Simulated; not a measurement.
Start of a relaxation of (Rh,Ir) alloy cell Ir7Rh (face-centred cubic start), prepared with a machine-learned potential:

```
CELL_PARAMETERS angstrom
      0.00000     0.00000     7.74963
      7.75007    -0.00010     0.00000
     -0.00010     7.75010     0.00000
ATOMIC_POSITIONS crystal
  Rh 0.99893 0.50097 0.99999
  Ir 0.99933 0.74975 0.25023
  Ir 0.25000 0.75087 0.99909
  Ir 0.99891 0.99930 0.99937
  Ir 0.99842 0.25038 0.25121
  Ir 0.00049 0.49993 0.49989
  Ir 0.00049 0.75076 0.74975
  Rh 0.25000 0.24870 0.99855
  Ir 0.25000 0.50069 0.25216
  Ir 0.25000 0.74908 0.50056
  Rh 0.50107 0.50097 0.99999
  Ir 0.50067 0.74975 0.25023
  Ir 0.75000 0.75191 0.00031
  Ir 0.99944 0.00019 0.50085
  Ir 0.99955 0.24929 0.74887
  Rh 0.25000 0.99904 0.25118
  Ir 0.25000 0.25078 0.50062
  Ir 0.25000 0.50069 0.74784
  Ir 0.50109 0.99930 0.99937
  Ir 0.50158 0.25038 0.25121
  Ir 0.49951 0.49993 0.49989
  Ir 0.49951 0.75076 0.74975
  Ir 0.75000 0.24817 0.00025
  Ir 0.75000 0.49988 0.25136
  Ir 0.75000 0.74983 0.49984
  Ir 0.25000 0.99935 0.74950
  Ir 0.50056 0.00019 0.50085
  Ir 0.50045 0.24929 0.74887
  Ir 0.75000 0.00001 0.24932
  Ir 0.75000 0.25010 0.49985
  Ir 0.75000 0.49968 0.74852
  Ir 0.75000 0.00009 0.75071
```

Computed with PBE (plane waves to 420 eV, PAW). Scalar-relativistic, without spin–orbit coupling. Its k-point mesh 5×5×5, Fermi–Dirac width 0.05 eV.

Held fixed: nothing of the cell; free forces relaxed under 0.03 eV/Å.

What does it relax into, and how much energy is released?

The energy falls by 0.043 eV, and the end has space group Pm, which the start had and the run cannot lower.

```
CELL_PARAMETERS angstrom
      0.00000     0.00000     7.72942
      7.73007    -0.00016     0.00000
     -0.00016     7.72968     0.00000
ATOMIC_POSITIONS crystal
  Rh 0.99980 0.50033 0.00002
  Ir 0.99994 0.75001 0.25003
  Ir 0.25000 0.75011 0.99996
  Ir 0.99936 0.99973 0.99970
  Ir 0.99952 0.25003 0.25045
  Ir 0.99999 0.50000 0.49998
  Ir 0.00004 0.75021 0.74984
  Rh 0.25000 0.24966 0.99985
  Ir 0.25000 0.50024 0.25099
  Ir 0.25000 0.74976 0.50032
  Rh 0.50020 0.50033 0.00002
  Ir 0.50006 0.75001 0.25003
  Ir 0.75000 0.75053 0.99999
  Ir 0.99989 0.00004 0.50016
  Ir 0.99981 0.24975 0.74953
  Rh 0.25000 0.99971 0.25024
  Ir 0.25000 0.25022 0.50017
  Ir 0.25000 0.50037 0.74920
  Ir 0.50064 0.99973 0.99970
  Ir 0.50048 0.25003 0.25045
  Ir 0.50001 0.50000 0.49998
  Ir 0.49996 0.75021 0.74984
  Ir 0.75000 0.24961 0.99996
  Ir 0.75000 0.49995 0.25024
  Ir 0.75000 0.74995 0.49994
  Ir 0.25000 0.99979 0.75006
  Ir 0.50011 0.00004 0.50016
  Ir 0.50019 0.24975 0.74953
  Ir 0.75000 0.99997 0.24993
  Ir 0.75000 0.25003 0.49999
  Ir 0.75000 0.49991 0.74972
  Ir 0.75000 0.00001 0.75002
```
